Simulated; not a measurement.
Amorphous silicon nitride (Si45N60), 105 atoms at 2.99 g/cm³, one PBE-relaxed geometry, zone centre. Methods: PBE, scalar-relativistic without spin-orbit coupling; r2SCAN, scalar-relativistic without spin-orbit coupling. Plane waves to 420 eV (r2SCAN 500 eV). At PBE the levels at the filled edge of the gap are localised (band-tail or defect states). All rungs ran without spin polarisation.

It comes from a melt-quench run on a machine-learned potential (CHGNet), relaxed afterwards by DFT. N atoms were pushed apart under 1.9 Å during the dynamics, to hinder bonds among them. The hot cell started wider than the set density and was brought back towards it in steps. It is the lowest in DFT energy of 2 quenches. It is a model cell: composition and starting density were chosen by hand, and all elements were melted together. No dispersion term was used. Its density started from a set value of 2.99 and ended at 2.99 g/cm³. The quench (nominally 300 K/ps over its main leg) was far faster than any real one, so the model tends to hold more defects than a real film. One small periodic cell is one sample of the glass; other quenches scatter about these values. The volume was held where the preparation left it, at a PBE pressure of 1.1 GPa. Stress components on the final sampling reach 5.2 GPa.

The relaxation ran on the zone centre alone. At PBE the level gap is 2.42 eV on a 2×2×2 Γ-centred mesh, and the spacing at the zone centre alone 2.42 eV.

Q: What zone-centre spacing does r2SCAN give, roughly?

A: 2.84 eV (+0.42 eV against PBE).

The highest filled and the lowest empty state spread over these numbers of atoms (participation numbers): PBE: 14.7 and 34.7; r2SCAN: 14.2 and 29.7.
